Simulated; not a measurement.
Consider Li in the bcc (W type) structure (space group Im-3m, No. 229).

```yaml
crystal:
  lattice:
    - [-1.71739, 1.71739, 1.71739]
    - [1.71739, -1.71739, 1.71739]
    - [1.71739, 1.71739, -1.71739]
  atoms:
    - { symbol: Li, position: [0.00000, 0.00000, 0.00000] }
```

Calculations: PBE (PAW; 420 eV plane waves; spin-orbit coupling left out), earlier PAW set.

For the base:

```
Property            Value
---------------  --------
Volume per atom  20.26 Å³
Band gap             zero
```

It is then changed as follows: Ca takes the place of Li on all its sites; the structure is relaxed again.

Problem. What happens to the volume per atom?

Solution. The volume per atom increases by 21.894 Å³ (20.26 Å³ → 42.16 Å³).

Problem. How does this affect the band gap?

Solution. The band gap is still zero.

Whether these cells are dynamically stable was not tested. This is not the structure that Ca has at room temperature and ambient pressure.
